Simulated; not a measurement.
Worked example: self-consistent single point of Lu (P-3m1, 2 atoms in the cell) in the unnamed code.

Computed with PBE (plane waves, PAW; the unnamed code).

The change in words: lattice scaled by 0.98; basis.ecutrho_ratio: default → 6. Reference geometry:
```xyz
2
Lattice="1.7412 -3.0159 0.0000 1.7412 3.0159 0.0000 0.0000 0.0000 5.5222" Properties=species:S:1:pos:R:3 pbc="T T T"
Lu     1.7412     1.0053     1.4306
Lu     1.7412    -1.0053     4.1417
```

Reference input (self-consistent single point, DFT, PBE, plane waves, default PAW files): basis.ecutwfc = 30.9 Ry; kpoints.mp_grid.grid = 11 11 6; hamiltonian.xc = pbe; hamiltonian.pseudopotentials = {kind: paw} (the program's default PAW files); scf.occupations.method = gaussian; scf.occupations.width = 0.0073 Ry. This run's input differs from it in these lines:

Unnamed-code input:
```diff
@@ -3,5 +3,5 @@
   lattice:
-    - [1.741250, -3.015933, 0.000000]
-    - [1.741250, 3.015933, 0.000000]
-    - [0.000000, 0.000000, 5.522250]
+    - [1.706425, -2.955614, 0.000000]
+    - [1.706425, 2.955614, 0.000000]
+    - [0.000000, 0.000000, 5.411805]
   atoms:
@@ -11,2 +11,3 @@
   ecutwfc: 30.9 Ry
+  ecutrho_ratio: 6
 kpoints:
```

Output, abridged:

```
SCF iter   1: F=—  HF=-29464.826132 eV  |F-HF|=—  |Δ(HF+E_count)|=         —  Δρ=2.52e-3  dr2=3.24e-3  ethr=1.77e-3  ⟨swp⟩=5.2  Hψ=11123  notcnv=0
all-band conjugate gradients solve this SCF's bands
preconditioner: auto → Kerker (q_TF=auto, 2.689 Å⁻¹)
SCF iter   2: F=—  HF=-29464.818939 eV  |F-HF|=—  |Δ(HF+E_count)|=   7.19e-3  Δρ=2.17e-3  dr2=2.55e-3  ethr=6.47e-6  ⟨swp⟩=3.2  Hψ=7167  notcnv=0  defer=5
   [... lines left out ...]
SCF iter   7: F=—  HF=-29464.817031 eV  |F-HF|=—  |Δ(HF+E_count)|=   8.88e-8  Δρ=7.28e-6  dr2=2.01e-8  ethr=2.00e-10  ⟨swp⟩=12.3  Hψ=17893  notcnv=0
SCF iter   8: F=—  HF=-29464.817031 eV  |F-HF|=—  |Δ(HF+E_count)|=   2.54e-7  Δρ=3.73e-6  dr2=3.70e-9  ethr=4.02e-11  ⟨swp⟩=6.7  Hψ=13129  notcnv=0
SCF iter   9: F=—  HF=-29464.817031 eV  |F-HF|=—  |Δ(HF+E_count)|=   1.21e-7  Δρ=1.93e-6  dr2=7.88e-10  ethr=7.40e-12  ⟨swp⟩=6.8  Hψ=13296  notcnv=0
SCF iter  10: F=-29464.817031 eV  HF=-29464.817031 eV  |F-HF|=9.46e-11  |Δ(HF+E_count)|=   2.21e-8  Δρ=7.66e-7  dr2=1.64e-10  ethr=1.58e-12  ⟨swp⟩=6.6  Hψ=12966  notcnv=0
SCF 1 converged in 10 iterations: F = -29464.817031 eV  dr2 = 1.64e-10
Free energy (F): -29464.817031 eV
Internal energy: -29464.804357 eV  (E = F + TS)
E sigma→0 (E₀):  -29464.810694 eV
Entropy (-TS):   -0.012673 eV (-6.337 meV/atom)
Fermi energy:    14.755199 eV
--- Forces (eV/Å), atoms counted from 1 ---
  atom   1  Lu    -0.00000000    -0.00000000    -0.25686365
  atom   2  Lu     0.00000000     0.00000000     0.25686365
--- Stress (GPa, compression-positive) ---
        3.788069      -0.000000       0.000000
       -0.000000       3.788069       0.000000
        0.000000      -0.000000       2.292212
  P = ⅓ Tr σ = 3.2894 GPa (32.894 kbar)
  The stress holds the Pulay correction. Without it, at fixed plane waves, as pw.x and ABINIT print it: P = 3.2442 GPa
```

The run converged in 10 iterations. Against the reference run the free energy rises by 17.5 meV/atom, the pressure goes from 0.14 to 3.29 GPa and the largest force goes from 0.220 to 0.257 eV/Å.

The starting cell has typed, rounded lattice constants, without a prior relaxation at this level. Its lattice was rescaled by up to half a per cent. One atom was moved a little off its site on purpose. For this run, on top of that: lattice scaled by 0.98. The unnamed code's pressure includes its estimate of the finite-basis (Pulay) stress.
